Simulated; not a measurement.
FeI3 (model structure, from the ReO3 type, Pm-3m, No. 221) was calculated with HSE06 (plane waves, PAW).

Run with plane-wave cutoff 460 eV, 6×6×6 k mesh, Fermi–Dirac smearing 0.05 eV, spin-polarised with parallel moments, scalar-relativistic PAW data made under PBE.

Cell (relaxed with PBEsol):

```yaml
crystal:
  lattice:
    - [5.37917, 0.00000, 0.00000]
    - [0.00000, 5.37917, 0.00000]
    - [0.00000, 0.00000, 5.37917]
  atoms:
    - { symbol: Fe, position: [0.00000, 0.00000, 0.00000], spin: 4.0 }
    - { symbol: I, position: [0.50000, 0.00000, 0.00000] }
    - { symbol: I, position: [0.00000, 0.00000, 0.50000] }
    - { symbol: I, position: [0.00000, 0.50000, 0.00000] }
```

Question: What does this level give for the magnetic moment (largest site, within a sphere)?

Answer: 
magnetic moment (largest site, within a sphere): 3.82 μB

Note: the magnetic order was assumed, not searched for or taken from measurement; the cell keeps the symmetry of its start, so it can be a saddle point; cell and atoms aren't relaxed at this level (pressure 3.6 GPa).

Spins in the cell block are starting values.

Moments are spin moments.

Spin–orbit coupling is not included.

Computed values are for the static lattice.

Computing time: roughly 25 core-minutes.

A model structure was made by putting elements into a prototype or built by hand; it is no filed structure, need not be a known phase, and can be a saddle point held by its symmetry.
